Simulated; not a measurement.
# A computed series for Ag: response to strain

The parent structure is Ag in the fcc (Cu type) structure (space group Fm-3m, No. 225; relaxed with 0.1 eV smearing).

```yaml
crystal:
  lattice:
    - [0.00000, 2.07447, 2.07447]
    - [2.07447, 0.00000, 2.07447]
    - [2.07447, 2.07447, 0.00000]
  atoms:
    - { symbol: Ag, position: [0.00000, 0.00000, 0.00000] }
```

Cartesian axes are those of the cell as printed.

Strains are applied to the cell and any free atomic positions relax.

Computed with Kohn–Sham DFT with the PBE functional, run with PAW and 420 eV plane waves, without spin-orbit coupling, earlier PAW set.

Notes on the quantities. energy relative to the base: free energy F.

```tsv
change	energy relative to the base	pressure	space group	shortest interatomic distance
base	0 meV/atom	0.0 GPa	Fm-3m (No. 225)	5.544 bohr
isotropic strain −2.46 %	+31 meV/atom	8.4 GPa	Fm-3m (No. 225)	5.408 bohr
isotropic strain +1.46 %	+9.1 meV/atom	-3.5 GPa	Fm-3m (No. 225)	5.625 bohr
uniaxial strain ε_xx = +4.92 %	+13 meV/atom	-3.7 GPa	I4/mmm (No. 139)	5.544 bohr
tensor shear ε_yz = −2.82 %	+7.2 meV/atom	0.3 GPa	Immm (No. 71)	5.388 bohr
tensor shear ε_yz = −1.59 %	+2.2 meV/atom	0.1 GPa	Immm (No. 71)	5.456 bohr
```

Stability against distortions was not tested.
